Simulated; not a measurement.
Functionals compared on the (110) surface of rock-salt TaC in its 1x1 cell (cut with top plane C + Ta, bottom plane C + Ta), outermost plane spacing 1.58 Å in the ideal cut, in the program (plane waves, PAW). The structure was relaxed with PBE; the other rows are single points on it, each with its references at the same level. Cutoff 420 eV (500 eV for r2SCAN).

Slab: 16 atoms, C8Ta8, 11.1 Å thick at the start; k 12x9x1, smearing 0.1 eV, dipole-corrected; all atoms relaxed; symmetry of the start imposed; no spin, no spin-orbit, no U. These notes are the PBE run's.

```
functional  surface energy (J/m²)  work function of the top face (eV)           rough cost of the single point
----------  ---------------------  ----------------------------------  ---------------------------------------
PBE                          3.24                                4.13                                        –
LDA                          3.75                                4.48                  roughly 50 core-seconds
PBEsol                       3.59                                4.22   about 60 core-seconds (a rough figure)
RPBE                         3.01                                3.95           around 50 core-seconds (rough)
r2SCAN                       3.44                                4.07  about 2.1 core-minutes (a rough figure)
```

The program is an electronic-structure code.
